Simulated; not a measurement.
Consider this model of liquid or glassy (it is in mid-quench) Al28O42. The frame is taken from the quench, at a set temperature of 2175 K (mean kinetic temperature of the ramp that ends there 2287 K), run with the CHGNet potential and a short-range wall. O atoms were pushed apart under 1.9 Å during the dynamics, to hinder bonds among them. The volume is set by the preparation, not predicted. It is a model cell: composition and starting density were chosen by hand, and all elements were melted together. The stretch lasted under a few ps.

```
CELL_PARAMETERS angstrom
      9.07454     0.00000     0.00000
      0.00000     9.07454     0.00000
      0.00000     0.00000     9.07454
ATOMIC_POSITIONS crystal
  Al 0.52715 0.63700 0.75920
  Al 0.20398 0.10228 0.56153
  Al 0.06805 0.44296 0.07644
  Al 0.83084 0.67071 0.23608
  Al 0.93261 0.83554 0.89535
  Al 0.59949 0.77913 0.02189
  Al 0.83382 0.24592 0.11911
  Al 0.75269 0.48215 0.91458
  Al 0.34436 0.99729 0.09004
  Al 0.61108 0.30700 0.69525
  Al 0.52525 0.59381 0.37481
  Al 0.88683 0.12179 0.73992
  Al 0.46159 0.43220 0.07486
  Al 0.08943 0.58694 0.79346
  Al 0.17714 0.25881 0.28543
  Al 0.73832 0.03852 0.41477
  Al 0.79440 0.76262 0.56313
  Al 0.06774 0.88974 0.32442
  Al 0.24350 0.22073 0.84945
  Al 0.29973 0.76138 0.57865
  Al 0.65695 0.07505 0.93085
  Al 0.32580 0.43309 0.58589
  Al 0.26583 0.67629 0.23172
  Al 0.02891 0.57190 0.48446
  Al 0.84797 0.28482 0.48882
  Al 0.30990 0.81998 0.87617
  Al 0.52599 0.98342 0.64736
  Al 0.47674 0.24412 0.37130
  O  0.86547 0.11825 0.56201
  O  0.80741 0.33323 0.71806
  O  0.55177 0.07012 0.45843
  O  0.88872 0.50670 0.11131
  O  0.62199 0.70185 0.24711
  O  0.25293 0.50151 0.16300
  O  0.25153 0.01441 0.91487
  O  0.13518 0.78772 0.49878
  O  0.56390 0.42690 0.82134
  O  0.03489 0.25386 0.13392
  O  0.07789 0.16222 0.72991
  O  0.83571 0.58422 0.41602
  O  0.68595 0.29227 0.00995
  O  0.49189 0.86417 0.81679
  O  0.87398 0.07806 0.95035
  O  0.35892 0.31841 0.95689
  O  0.67989 0.66158 0.89365
  O  0.13588 0.44002 0.90694
  O  0.55534 0.55241 0.56744
  O  0.59860 0.11903 0.75727
  O  0.43271 0.65007 0.01598
  O  0.28977 0.87149 0.22196
  O  0.06104 0.71598 0.22709
  O  0.13295 0.08087 0.37953
  O  0.31453 0.95346 0.58498
  O  0.03980 0.38157 0.40505
  O  0.30112 0.68331 0.74136
  O  0.52097 0.44487 0.27024
  O  0.60155 0.83235 0.56595
  O  0.09655 0.75023 0.89853
  O  0.54234 0.98917 0.06687
  O  0.91903 0.65343 0.69736
  O  0.17282 0.53218 0.64210
  O  0.81070 0.20925 0.29387
  O  0.37563 0.18282 0.20038
  O  0.79614 0.81250 0.06509
  O  0.84636 0.91092 0.74082
  O  0.87647 0.89467 0.38352
  O  0.33109 0.24403 0.67127
  O  0.65348 0.30337 0.50731
  O  0.33434 0.63063 0.43601
  O  0.29246 0.31348 0.43416
```

Calculation: PBE, scalar-relativistic without spin-orbit coupling (plane waves to 420 eV, PAW). Sampling: the zone centre alone; Fermi-Dirac width 0.1 eV; no spin polarisation.

What static pressure (without the ions' kinetic part) does the frame have on this sampling and cutoff?

10.6 kbar

Which atoms bear the largest forces, and how large is the r.m.s. force component?

O61 (7.18 eV/Å along [-0.28, -0.56, -0.78]), O55 (5.83 eV/Å along [0.76, 0.09, 0.65]), Al9 (5.61 eV/Å along [0.31, 0.81, 0.50]), O36 (5.29 eV/Å along [-0.92, -0.14, -0.37]), O29 (5.26 eV/Å along [-0.26, -0.51, -0.82]), O37 (5.19 eV/Å along [-0.23, 0.92, 0.33]), Al25 (5.01 eV/Å along [0.17, 0.88, -0.44]), O62 (4.91 eV/Å along [-0.42, -0.52, 0.74]). The r.m.s. component is 1.75 eV/Å.
